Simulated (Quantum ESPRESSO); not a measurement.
A user runs Quantum ESPRESSO on Ta3Bi2S6 (P6_3/mcm, 22 atoms in the cell) and asks whether the run is sound. The aim is a self-consistent single point with DFT, PBEsol, plane waves, PseudoDojo standard norm-conserving (PBESOL) pseudopotentials.

Cell that was meant: a = 5.7502 Å, b = 5.7502 Å, c = 17.4385 Å, α = 90.00°, β = 90.00°, γ = 120.00°.

Part of the input:

```fortran
  ecutwfc = 70
  occupations = 'smearing'
  smearing = 'marzari-vanderbilt'
  degauss = 0.3
/
&ELECTRONS
  conv_thr = 1.0d-10
```

The program printed (abridged):

```
     Message from routine setup:
     using ibrav=0 with symmetry is DISCOURAGED, use correct ibrav instead
     G-vector sticks info
   [... lines left out ...]
                       cart. coord. in units 2pi/alat
        k(    1) = (   0.0000000   0.0000000   0.0000000), wk =   0.1250000
        k(    2) = (   0.0000000   0.2886751   0.0000000), wk =   0.7500000
        k(    3) = (   0.0000000  -0.5773503   0.0000000), wk =   0.3750000
        k(    4) = (   0.2500000   0.4330127   0.0000000), wk =   0.7500000

     Dense  grid:   266605 G-vectors     FFT dimensions: (  60,  60, 180)

     Initial potential from superposition of free atoms

     starting charge     209.9915, renormalised to     210.0000
     Self-consistent Calculation

     iteration #  1     ecut=    70.00 Ry     beta= 0.70

     total energy              =   -1697.92912221 Ry
     estimated scf accuracy    <       2.62415164 Ry

     iteration #  2     ecut=    70.00 Ry     beta= 0.70

     total energy              =   -1693.99557522 Ry
     estimated scf accuracy    <      56.08500940 Ry

     iteration #  3     ecut=    70.00 Ry     beta= 0.70

     total energy              =   -1699.58126855 Ry
     estimated scf accuracy    <       1.27251978 Ry

   [... 10 blocks of this kind left out ...]

     iteration # 14     ecut=    70.00 Ry     beta= 0.70

     total energy              =   -1699.76325729 Ry
     estimated scf accuracy    <          2.6E-09 Ry

     iteration # 15     ecut=    70.00 Ry     beta= 0.70
     End of self-consistent calculation

     the Fermi energy is    10.0233 ev

!    total energy              =   -1699.76325729 Ry
     estimated scf accuracy    <          7.0E-11 Ry
     smearing contrib. (-TS)   =       0.02172301 Ry
     internal energy E=F+TS    =   -1699.78498030 Ry

     convergence has been achieved in  15 iterations

     Forces acting on atoms (cartesian axes, Ry/au):

     atom    1 type  1   force =    -0.00422733    0.00000000    0.00000000
     atom    2 type  1   force =     0.00422733   -0.00000000    0.00000000
     atom    3 type  1   force =    -0.00211367   -0.00366098   -0.00000000
     atom    4 type  1   force =     0.00211367    0.00366098    0.00000000
   [... lines left out ...]

     Total force =     0.020220     Total SCF correction =     0.000024

          total   stress  (Ry/bohr**3)                   (kbar)     P=        7.43
   0.00003654   0.00000000  -0.00000000            5.37        0.00       -0.00
   0.00000000   0.00003654  -0.00000000            0.00        5.37       -0.00
  -0.00000000  -0.00000000   0.00007850           -0.00       -0.00       11.55

   JOB DONE.
```

Task: Is anything amiss in this input, and did it matter?

Result: The run is not sound. The fault is a smearing width that is far too large. The 0.3 is in Ry, so the width is several electronvolts. That moves electrons far across the Fermi level or the gap, and the free energy and its derivatives shift with the occupations, though the printed smearing term (-TS) itself stays small here. To fix it, use a width small against the gap or band features. The run converged in 15 iterations without an error; against the sound input the free energy rises by 394 meV/atom, the pressure goes from -2.68 to 0.74 GPa and the largest force goes from 0.161 to 0.149 eV/Å. The full log also holds “c_bands:  1 eigenvalues not converged”, but the sound run gives a warning of this kind too, so it does not point to the fault.

An input that runs soundly differs in these lines (not the only fix; some lines may just follow from the change or write a value another way):
```diff
-  degauss = 0.3
+  degauss = 0.0036749
```

With that input, the run converged in 15 iterations: free energy E − TS -23135.1308 eV; Fermi level (on the code's own zero) 9.55 eV; pressure -2.68 GPa; largest force (vector length) 0.161 eV/Å (DFT, PBEsol, plane waves, PseudoDojo standard norm-conserving (PBESOL) pseudopotentials).

On the sound input: the starting cell comes from a database of computed structures (which also holds hypothetical and non-ambient phases and stackings), without a prior relaxation at this level. Spin-orbit coupling is off. Spin polarisation is off. Without a gap this mesh is coarse (it stands for a supercell whose shortest vector is 17 Å).
